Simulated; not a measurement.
# VBiO4 (space group I4_1/a, No. 88)

```xyz
12
Lattice="-2.5536 2.5536 5.7879 2.5536 -2.5536 5.7879 2.5536 2.5536 -5.7879" Properties=species:S:1:pos:R:3 pbc="T T T"
Bi     0.0000     2.5536     2.8939
Bi     0.0000     0.0000     0.0000
V      2.5536     0.0000     2.8939
V      0.0000     0.0000     5.7879
O      3.2669    -1.2743     3.8105
O      1.8403     1.2743     3.8105
O      1.2743     0.7133     6.7044
O      1.2793     1.8403     0.9165
O     -0.7133     1.2743     4.8713
O      3.2669     1.2793    -0.9165
O      1.2793    -0.7133     1.9774
O      3.8279     0.7133     1.9774
```

Method: plane-wave PAW DFT at the PBEsol level (unnamed code 420 eV), no spin-orbit coupling. Γ-centred 7×7×7 mesh, Fermi–Dirac width 0.05 eV.

The volume per atom is 12.58 Å³ and the density comes out as 7.13 g/cm³. The band gap is 2.13 eV, indirect, Γ–X (71 % along) → S_0–Γ (0.17 of the way from S_0), and the total energy is -2895.419 eV/atom (σ→0; compares only within this code and set-up).

Spin-orbit coupling, missing from the scalar runs, can matter with Bi. Whether these cells are dynamically stable was not tested. Seeded moments were not kept for the base. All final runs are without spin polarisation.
